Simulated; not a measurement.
Start of a relaxation of (CaS)12/(ScAs)2 rock salt (001) superlattice on CaS (both compounds are rock salt in bulk; ScAs is strained in plane to CaS):

```yaml
crystal:
  lattice:
    - [4.03887, 0.00000, 0.00000]
    - [0.00000, 4.03887, 0.00000]
    - [0.00000, 0.00000, 39.59213]
  atoms:
    - { symbol: Ca, position: [0.00000, 0.00000, 0.00000] }
    - { symbol: S, position: [0.50000, 0.50000, 0.00000] }
    - { symbol: Ca, position: [0.50000, 0.50000, 0.07213] }
    - { symbol: S, position: [0.00000, 0.00000, 0.07213] }
    - { symbol: Ca, position: [0.00000, 0.00000, 0.14427] }
    - { symbol: S, position: [0.50000, 0.50000, 0.14427] }
    - { symbol: Ca, position: [0.50000, 0.50000, 0.21640] }
    - { symbol: S, position: [0.00000, 0.00000, 0.21640] }
    - { symbol: Ca, position: [0.00000, 0.00000, 0.28853] }
    - { symbol: S, position: [0.50000, 0.50000, 0.28853] }
    - { symbol: Ca, position: [0.50000, 0.50000, 0.36066] }
    - { symbol: S, position: [0.00000, 0.00000, 0.36066] }
    - { symbol: Ca, position: [0.00000, 0.00000, 0.43280] }
    - { symbol: S, position: [0.50000, 0.50000, 0.43280] }
    - { symbol: Ca, position: [0.50000, 0.50000, 0.50493] }
    - { symbol: S, position: [0.00000, 0.00000, 0.50493] }
    - { symbol: Ca, position: [0.00000, 0.00000, 0.57706] }
    - { symbol: S, position: [0.50000, 0.50000, 0.57706] }
    - { symbol: Ca, position: [0.50000, 0.50000, 0.64920] }
    - { symbol: S, position: [0.00000, 0.00000, 0.64920] }
    - { symbol: Ca, position: [0.00000, 0.00000, 0.72133] }
    - { symbol: S, position: [0.50000, 0.50000, 0.72133] }
    - { symbol: Ca, position: [0.50000, 0.50000, 0.79346] }
    - { symbol: S, position: [0.00000, 0.00000, 0.79346] }
    - { symbol: Sc, position: [0.00000, 0.00000, 0.86313] }
    - { symbol: As, position: [0.50000, 0.50000, 0.86313] }
    - { symbol: Sc, position: [0.50000, 0.50000, 0.93033] }
    - { symbol: As, position: [0.00000, 0.00000, 0.93033] }
```

Method: PBE (plane waves to 420 eV, PAW). Spin–orbit coupling is left out. Its k-point mesh 9×9×1, Fermi–Dirac width 0.05 eV.

Held fixed: cell quantities a, b, angles; free forces relaxed under 0.02 eV/Å.

Task: What does it relax into, and how much energy is released?

Result: The energy falls by 0.080 eV, and the end has space group P4/nmm, which the start had and the run cannot lower.

```yaml
crystal:
  lattice:
    - [4.03887, 0.00000, 0.00000]
    - [0.00000, 4.03887, 0.00000]
    - [0.00000, 0.00000, 39.72403]
  atoms:
    - { symbol: Ca, position: [0.00000, 0.00000, 0.00190] }
    - { symbol: S, position: [0.50000, 0.50000, 0.00048] }
    - { symbol: Ca, position: [0.50000, 0.50000, 0.07301] }
    - { symbol: S, position: [0.00000, 0.00000, 0.07343] }
    - { symbol: Ca, position: [0.00000, 0.00000, 0.14516] }
    - { symbol: S, position: [0.50000, 0.50000, 0.14503] }
    - { symbol: Ca, position: [0.50000, 0.50000, 0.21697] }
    - { symbol: S, position: [0.00000, 0.00000, 0.21701] }
    - { symbol: Ca, position: [0.00000, 0.00000, 0.28889] }
    - { symbol: S, position: [0.50000, 0.50000, 0.28888] }
    - { symbol: Ca, position: [0.50000, 0.50000, 0.36078] }
    - { symbol: S, position: [0.00000, 0.00000, 0.36078] }
    - { symbol: Ca, position: [0.00000, 0.00000, 0.43268] }
    - { symbol: S, position: [0.50000, 0.50000, 0.43268] }
    - { symbol: Ca, position: [0.50000, 0.50000, 0.50457] }
    - { symbol: S, position: [0.00000, 0.00000, 0.50458] }
    - { symbol: Ca, position: [0.00000, 0.00000, 0.57649] }
    - { symbol: S, position: [0.50000, 0.50000, 0.57646] }
    - { symbol: Ca, position: [0.50000, 0.50000, 0.64830] }
    - { symbol: S, position: [0.00000, 0.00000, 0.64843] }
    - { symbol: Ca, position: [0.00000, 0.00000, 0.72045] }
    - { symbol: S, position: [0.50000, 0.50000, 0.72003] }
    - { symbol: Ca, position: [0.50000, 0.50000, 0.79157] }
    - { symbol: S, position: [0.00000, 0.00000, 0.79298] }
    - { symbol: Sc, position: [0.00000, 0.00000, 0.86166] }
    - { symbol: As, position: [0.50000, 0.50000, 0.86381] }
    - { symbol: Sc, position: [0.50000, 0.50000, 0.93180] }
    - { symbol: As, position: [0.00000, 0.00000, 0.92965] }
```
